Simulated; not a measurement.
Base system: PbTiO3 in the cubic perovskite structure (space group Pm-3m, No. 221; a = 3.935 Å).

Calculations: r2SCAN, PAW, 500 eV (scalar-relativistic without spin-orbit coupling).

Carriers are added at fixed cell with a uniform background; the Fermi–Dirac width is that of 300 K.

One change was made to it. Results:

The gap between the host's bands goes up by 0.21 eV, from 1.92 eV to 2.13 eV; the Fermi level relative to the doped band's edge (positive inside the band; to 0.05 eV) is +0.15 eV; the gap character remains indirect, X → Γ.

### Question
Name the change that was made.
A) holes 5.0×10^21 cm⁻³
B) electrons 2.0×10^21 cm⁻³
C) holes 1.0×10^22 cm⁻³
D) electrons 1.0×10^22 cm⁻³
E) electrons 3.0×10^21 cm⁻³

### Answer
B, electrons 2.0×10^21 cm⁻³. For comparison, the gap between the host's bands in the other runs: holes 1.0×10^22 cm⁻³ gives 2.03 eV; holes 5.0×10^21 cm⁻³ gives 1.98 eV; electrons 3.0×10^21 cm⁻³ gives 2.24 eV; electrons 1.0×10^22 cm⁻³ gives 2.87 eV.

Charged cell with a jellium background: band edges are those of the host's band count, energies are not comparable with the neutral cell, and many-body gap narrowing is missing. With Pb present, leaving out spin-orbit coupling can change the band edges. No phonon test of stability was made. The final runs are not spin-polarised. Many cubic perovskites are stable only at high temperature; tilts and polar distortions were not tested. This is not the structure that PbTiO3 has at room temperature and ambient pressure.
